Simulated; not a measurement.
Functionals compared on OH on the 1x1 (111) surface of fluorite (cut with top plane F), one in a 2x2 cell, started at the site 'over F at depth 1.6 Å', in the program (plane waves, PAW). The structure was relaxed with PBE; the other rows are single points on it, each with its references at the same level. Cutoff 420 eV (500 eV for r2SCAN). The points keep PBE's geometry, so the relaxation of a polaron and the settling of charge on one site are left out. All rows used the same 3x3x1 mesh.

Host crystal: fluorite, with a band gap (PBE, scalar-relativistic without spin-orbit coupling).

Slab: 38 atoms, 8.0 Å thick at the start under the adsorbate (thin: gaps and levels are the slab's own); k 3x3x1, smearing 0.01 eV, dipole-corrected; 16 atoms held, the rest relaxed; no symmetry held; spin-polarised, ending with about 1.0 μB a cell; orders that need a larger cell were not tried, no spin-orbit, no U, no dispersion correction. It is one chosen start, not shown to be the lowest state of the adsorbate. These notes are the PBE run's. r2SCAN: The program's check for a lower electronic state was not made. HSE06: The program's check for a lower electronic state was not made. Adsorption energies are against H2O(g) − ½ H2(g). A negative adsorption energy means that the adsorbate is more stable on the surface than in its reference.

| functional | adsorption energy (eV) | gap of the slab on its k-mesh (eV) | highest filled level below the top vacuum level (eV) | magnetic moment of the cell (μB) |
|---|---|---|---|---|
| PBE | 2.66 | 1.53 | 7.24 | 1.00 |
| RPBE | 2.67 | 1.63 | 7.17 | 1.00 |
| r2SCAN | ? | ? | ? | 1.00 |
| HSE06 | 2.73 | 4.45 | 8.77 | 1.00 |

Problem. What belongs in the gaps?

Solution. 
- r2SCAN, adsorption energy (eV): 2.48
- r2SCAN, gap of the slab on its k-mesh (eV): 2.73
- r2SCAN, highest filled level below the top vacuum level (eV): 7.72

The program is a first-principles code.
